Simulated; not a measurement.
This concerns the formation energy of BeS (wurtzite, P6₃mc) from the elements. Reaction: S (Fddd) + Be (hcp) → BeS (wurtzite). The sign is products less reactants. The value is per atom of the solid.

BeS (wurtzite, P6₃mc), 4 atoms in the cell, strained: lattice held at the given values; this is a structure built by hand that this text hasn't matched to a measured one, k-point mesh 10×10×5 on the run's own vectors.
```
CELL_PARAMETERS angstrom
      3.39109     0.00000     0.00000
     -1.69555     2.93677     0.00000
      0.00000     0.00000     5.55383
ATOMIC_POSITIONS crystal
  Be 0.66667 0.33333 0.99995
  Be 0.33333 0.66667 0.49995
  S  0.66667 0.33333 0.62525
  S  0.33333 0.66667 0.12525
```

S (Fddd), 32 atoms in the cell, k-point mesh 4×4×4 on the run's own vectors. Conventional cell: a = 10.3211 Å, b = 12.6924 Å, c = 24.3750 Å, α = β = γ = 90.00°.

Be (hcp, P6₃/mmc), 2 atoms in the cell, k-point mesh 30×30×16 on the run's own vectors. Conventional cell: a = b = 2.216 Å, c = 3.496 Å, α = β = 90.00°, γ = 120.00°.

Plane-wave PAW calculations with the program, its default PAW set, cutoff 420 eV, 500 eV for r2SCAN. The structures are at rest with PBE+D3(BJ), within the held lattices; other levels are single points on them. HSE06 runs on coarser k-point meshes, mended by the PBE difference between the two meshes. Some cells are metallic or hold partly filled levels, where a hybrid on a coarse mesh is less sure. Neutral cells; Fermi-Dirac smearing of at most 0.10 eV in the solids, energies taken to zero width. The lattices are those relaxed with PBE+D3(BJ) or held as stated, so at other levels the solids can be strained, which adds to the spread. Larger cells are relaxed from a start prepared with the learned potential CHGNet, on a coarser mesh till forces fall under 0.03 eV/Å, which some starts already meet. A dispersion term (D3(BJ), or D4 for r2SCAN) was computed beside these levels and is taken off wherever the name lacks it. The PAW files were made for PBE and serve at the other functionals too. Space groups of crystals are read within 0.01 Å. No zero-point or thermal terms. No structure search was made; lower ones may exist.

Estimate the value that r2SCAN+D4 returns for this input.

-1.24 eV/atom, for S (Fddd) + Be (hcp) → BeS (wurtzite).

List the value at the remaining levels and say how far they part.


```
Level   value (eV/atom)  less r2SCAN+D4
------  ---------------  --------------
PBE               -1.08            0.16
r2SCAN            -1.21            0.03
HSE06             -1.21            0.03
```

The levels shown span 0.16 eV/atom, from r2SCAN+D4 (-1.24) to PBE (-1.08).
